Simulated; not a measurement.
```
CELL_PARAMETERS angstrom
      5.57390     0.00000     0.00000
      0.00000     5.24372     0.00000
      0.00000     0.00000     9.96919
ATOMIC_POSITIONS crystal
  Mg 0.00269 0.99789 0.99859
  O  0.00092 0.37848 0.00186
  Mg 0.66398 0.49789 0.99859
  O  0.66575 0.87848 0.00186
  Mg 0.50048 0.99988 0.16656
  O  0.50375 0.38190 0.16610
  Mg 0.16619 0.49988 0.16656
  O  0.16292 0.88190 0.16610
  Mg 0.00048 0.99988 0.33267
  O  0.00375 0.38190 0.33313
  Mg 0.66619 0.49988 0.33267
  O  0.66292 0.88190 0.33313
  Mg 0.50269 0.99789 0.50064
  O  0.50092 0.37848 0.49737
  Mg 0.16398 0.49789 0.50064
  O  0.16575 0.87848 0.49737
  Zn 0.00495 0.99318 0.66576
  O  0.00263 0.37667 0.66558
  Zn 0.66171 0.49318 0.66576
  O  0.66404 0.87667 0.66558
  Zn 0.50495 0.99318 0.83347
  O  0.50263 0.37667 0.83365
  Zn 0.16171 0.49318 0.83347
  O  0.16404 0.87667 0.83365
```

All values below come from PBE (plane waves to 420 eV, PAW). Scalar-relativistic, without spin–orbit coupling; PBE gaps are too small against experiment. Its k-point mesh 4×5×3, Fermi–Dirac width 0.01 eV.

Question: This cell holds two materials in layers. Name them, and give its gap.

Answer: A (11-20) superlattice of 4 layers of MgO and 2 of ZnO (both in the wurtzite type), in-plane lattice that of GaN; the cell holds Mg8O12Zn4 (MgO held in this type, which need not be the stable form).
```
Item                                                                                             Result
----------------------------------------------------------------------  -------------------------------
strain of bulk ZnO held on this lattice, in plane and along the normal  -1.87 and -0.95 %, then +1.58 %
PBE gap of the superlattice over the mesh and listed points off it                              2.17 eV
```
